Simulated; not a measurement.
# Effect of Si on a P site, symmetric start on MoP

Start from a 20-atom supercell of MoP (space group P-6m2, No. 187; a = 3.206 Å, c = 3.174 Å) at its relaxed geometry.

Modification: one P atom is replaced by Si, atoms relaxed at fixed cell.

Level of theory: PBEsol, spin-orbit coupling left out, earlier PAW set. Γ-centred 6×6×5 mesh, Fermi–Dirac width 0.05 eV.

| quantity | base | changed | shift |
|---|---|---|---|
| pressure | 0.0 GPa | 1.1 GPa | +1.1 GPa |
| largest displacement of a host atom from its site in the perfect cell | – | 0.03 Å | – |
| mean distance from the defect site to its nearest host atoms | 2.44 Å | 2.47 Å | +0.03 Å |

Final structure:

```
CELL_PARAMETERS angstrom
      6.41286     0.00000    -3.17397
     -3.20643     5.55370     0.00000
      3.20643     0.00000     6.34795
ATOMIC_POSITIONS crystal
  Mo 0.99742 0.99847 0.99592
  Mo 0.00092 0.49993 0.00018
  Mo 0.40342 0.99806 0.19903
  Mo 0.20046 0.99730 0.60319
  Mo 0.40326 0.50474 0.19885
  Mo 0.20033 0.50453 0.60282
  Mo 0.79523 0.99786 0.40036
  Mo 0.60068 0.00153 0.80016
  Mo 0.79964 0.49982 0.39991
  Mo 0.59895 0.49837 0.79973
  Si 0.16672 0.16635 0.33337
  P  0.16742 0.66735 0.33385
  P  0.56400 0.16581 0.53302
  P  0.36574 0.16651 0.93667
  P  0.56465 0.66503 0.53333
  P  0.36784 0.66755 0.93270
  P  0.96741 0.16670 0.73005
  P  0.76885 0.16680 0.13328
  P  0.96460 0.66505 0.73360
  P  0.76913 0.66890 0.13333
```

Cost of the whole job for the changed cell (relaxation, final SCF and bands): about 21 core-minutes (a rough figure).

The cell is small, so the values are those of an ordered compound at a high defect concentration; dilute-limit values will differ. The Si atom started on the ideal P site; the supercell with Si has no symmetry (P1), so none constrained the relaxation. The final runs are not spin-polarised. An odd electron count without spin: Mo10SiP9 and MoP. The defect cell is not spin-polarised.
